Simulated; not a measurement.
# A computed series for Bi: element substitutions

Base system: Bi in the A7 type structure (space group R-3m, No. 166; a = 4.521 Å, c = 12.028 Å (hexagonal axes); layered).

Each row replaces one element on all its sites; cell and atoms are relaxed. W and Pb leave the A7 structure on relaxing: both end in a rhombohedral cell (R-3m) with one atom, without A7's paired layers.

Level of theory: r2SCAN+rVV10, PAW, cutoff 500 eV, scalar-relativistic without spin-orbit coupling.

```json
[
 {"change": "base", "shortest interatomic distance": "3.068 Å", "density": "9.78 g/cm³"},
 {"change": "Bi → W", "shortest interatomic distance": "(withheld)", "density": "(withheld)"},
 {"change": "Bi → Pb", "shortest interatomic distance": "3.209 Å", "density": "10.66 g/cm³"},
 {"change": "Bi → As", "shortest interatomic distance": "2.517 Å", "density": "5.68 g/cm³"}
]
```

Q: Some entries are withheld; estimate them.

A: 
- Bi → W, shortest interatomic distance: 2.722 Å
- Bi → W, density: 18.84 g/cm³

No phonon test of stability was made. As relaxed here, W is a hypothetical phase, not in the database extracts checked. All final runs are without spin polarisation. The relaxed Pb cell is not the structure that Pb has at room temperature and ambient pressure.
